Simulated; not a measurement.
We consider antifluorite Rb2S, described by B3LYP (VWN-RPA form) (PAW).

Settings: plane-wave cutoff 460 eV, 6×6×6 k mesh, Fermi–Dirac smearing 0.01 eV, scalar-relativistic PAW data made under PBE.

The cell is scaled about its equilibrium volume:

```json
[
 {"V (Å³/atom)": "38.974", "P (GPa)": "0.90", "direct gap at Γ (eV)": "3.631", "smallest gap on the k mesh (eV)": "3.247"},
 {"V (Å³/atom)": "40.000", "P (GPa)": "0.42", "direct gap at Γ (eV)": "3.537", "smallest gap on the k mesh (eV)": "3.185"},
 {"V (Å³/atom)": "40.683", "P (GPa)": "0.13", "direct gap at Γ (eV)": "3.477", "smallest gap on the k mesh (eV)": "3.146"},
 {"V (Å³/atom)": "42.051", "P (GPa)": "-0.37", "direct gap at Γ (eV)": "3.362", "smallest gap on the k mesh (eV)": "3.068"},
 {"V (Å³/atom)": "43.077", "P (GPa)": "-0.68", "direct gap at Γ (eV)": "3.282", "smallest gap on the k mesh (eV)": "3.013"}
]
```

The fundamental gap (3.13 eV at the equilibrium volume, on the SCF mesh) lies elsewhere than Γ–Γ.

Note: the volume lies 10 % above that of the published cell.

Spin–orbit coupling is not included.

The program is an electronic-structure code.
